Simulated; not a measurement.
By PBEsol, the system below comes out a metal.

Number of open channels a spin (the run has no spin polarisation) at the Fermi level over the two-dimensional zone of Na (Im-3m, bcc (W type), 1 atom a cell, 37.3 Å³ an atom), current along the normal of (001), in fractions of the in-plane reciprocal vectors; no spin-orbit coupling.

Computed with PBEsol (plane waves, PAW).

```
|0055599999999999995550|
|0555555999999999555555|
|9555555555555555555555|
|9555555555555555555555|
|9955555555555555555559|
|9955555555555555555559|
|9995555555555555555599|
|9995555555555555555599|
|9995555555555555555599|
|9995555555555555555599|
|9995555555555555555599|
|9995555555555555555599|
|9995555555555555555599|
|9995555555555555555599|
|9995555555555555555599|
|9955555555555555555559|
|9955555555555555555559|
|9555555555555555555555|
|9555555555555555555555|
|0555555999999999555555|
|0055599999999999995550|
|0009999999999999999900|
```
Scale: ten equal steps from 0 (start of '0') to 2 (end of '9'), in the order '0123456789'; x runs from -0.500 to 0.455, y from -0.500 (bottom) to 0.455 (top).

The cell's area is 17.71 Å². Estimate the mean number of channels and the conductance per area of one spin.

Mean 1.23 channels, 3 % of the zone closed; G/A = 3.874 × 10⁻⁵ S × 1.23 / 17.71 Å² = 0.27 × 10¹⁵ S/m².
